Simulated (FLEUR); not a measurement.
Input and output of a self-consistent single point for SrCl2 (Fm-3m, 3 atoms in the cell) (FLEUR).

Computed with PBEsol, all-electron FLAPW (FLEUR), scalar-relativistic valence.

```xyz
3
Lattice="0.0000 3.4997 3.4997 3.4997 0.0000 3.4997 3.4997 3.4997 0.0000" Properties=species:S:1:pos:R:3 pbc="T T T"
Sr     0.0000     0.0000     0.0000
Cl     5.2496     5.2496     5.2496
Cl     1.7499     1.7499     1.7499
```

Reference input (self-consistent single point, DFT, LDA (Perdew-Zunger), all-electron FLAPW (FLEUR), scalar-relativistic valence): Kmax = 3.8 1/bohr; GmaxXC = 15.2 1/bohr; xcFunctional = pz; jspins = 1; l_soc = F; mode = hist; fermiSmearingEnergy = 0.00036749 Htr; mesh (inpgen div1-3) = 8 8 8; inpgen gamma flag = true; Gmax = 15.2 1/bohr; numbands = 0; maxIterBroyd = 15. This run's input differs from it in these lines:

```diff
@@ -15,3 +15,3 @@
 &comp jspins=1 /
-&exco xctyp='pz' /
+&exco xctyp='PBEs' /
 &kpt div1=8 div2=8 div3=8 gamma=t /
@@ -28,3 +28,3 @@
       <coreElectrons ctail="T" frcor="F" kcrel="0" coretail_lmax="0"/>
-      <xcFunctional name="pz" relativisticCorrections="F"/>
+      <xcFunctional name="PBEs" relativisticCorrections="F"/>
       <magnetism jspins="1"/>
```

Output (repeated stretches shortened):

```
 Iteration:     1   Distance:       4.34852054 me/bohr^3
 Iteration:     2   Distance:       3.90974209 me/bohr^3
 Iteration:     3   Distance:       1.69995985 me/bohr^3
 Iteration:     4   Distance:       0.63503356 me/bohr^3
 Iteration:     5   Distance:       0.33557307 me/bohr^3
   [... 6 lines left out ...]
 Iteration:    12   Distance:       0.00017261 me/bohr^3
 Iteration:    13   Distance:       0.00003292 me/bohr^3
 Iteration:    14   Distance:       0.00001746 me/bohr^3
 Iteration:    15   Distance:       0.00000102 me/bohr^3
 Run finished successfully
 Stop message:
   Structural relaxation: Done

[file out, last iteration]
             iter=     16
[...]
          total density-effective poten   -6.5920062745E+03
          total charge density-energy d   -1.5834162158E+02
 Updated energy parameters for spin:           1
[...]
 fermi energy and band-weighting factors:
    0.393869    0.393869    0.410010

[...]
FERMIE:
          first approx. to ef    (T=0)  :   0.070328 htr   (energy of the highest occ. eigenvalue)
          number of occ. states  (T=0)  :        348
          first approx. to seigv (T=0)  :  -6.435004 htr
          sum of weights of occ. states :  12.000000
          sum of semicore charge        :   0.000000 e
FERHIS:  Fermi-Energy by histogram:
          bandgap                     :   0.189379 htr
   [... lines left out ...]
          charge neutrality (T=0)     :   0.000000    (zero if the highest occ. eigenvalue is "entirely" occupied)
 Direct bandgap for spin            1 :   0.19756629377941476       Htr
 ---->    free energy=                     -4099.8462584695 htr
   [... lines left out ...]
      extrapolation for T->0
 ---->    total electron energy=           -4099.8462584695 htr
 ***** TOTAL FORCES ON ATOMS *****
 TOTAL FORCE FOR ATOM TYPE=  1  X=  0.000   Y=  0.000   Z=  0.000
                       FX_TOT= 0.000000 FY_TOT= 0.000000 FZ_TOT= 0.000000
 TOTAL FORCE FOR ATOM TYPE=  2  X= -3.307   Y= -3.307   Z= -3.307
                       FX_TOT= 0.000000 FY_TOT= 0.000000 FZ_TOT= 0.000000
 Structural relaxation: Done
```

The run converged in 15 iterations. FLEUR gives forces in its relaxation mode, with a further iteration, so its stop message speaks of a relaxation. Against the reference run the gap on the mesh goes from 4.885 to 5.153 eV.

The starting cell comes from a database of computed structures (which also holds hypothetical and non-ambient phases and stackings), without a prior relaxation at this level. Values depend on the basis (sphere radii, cutoffs, local orbitals), which need not be converged.

Cost on one core of a shared machine: roughly 50 s.
